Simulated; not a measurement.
Surface energy of the (31-41) surface of hcp Os in its 1x1 cell, outermost plane spacing 0.11 Å in the ideal cut, worked from total energies, which count from the potentials' own zero.

Calculation: LDA, at the PBE geometry (plane waves to 420 eV, PAW).

Set-up: 34 atoms, 10.6 Å thick at the start; mesh 7x5x1; 0.1 eV smearing; dipole correction on; single point; on the structure that PBE left under its start's symmetry; no spin, no spin-orbit, no U.

```tsv
quantity	value
slab, Os34	-378003.2599 eV
bulk cell, Os2, on the slab's in-plane mesh	-22236.9202 eV
area of one face	43.660 Å²
```

Problem. What surface energy follows, as the mean over the slab's two faces?

Solution. the slab holds N = 17 bulk cells, so E(slab) − N·E(bulk) = 24.383 eV. Divided by 2A = 87.32 Å² this is 279.2 meV/Å², and with 1 eV/Å² = 16.02 J/m², γ = 4.47 J/m².
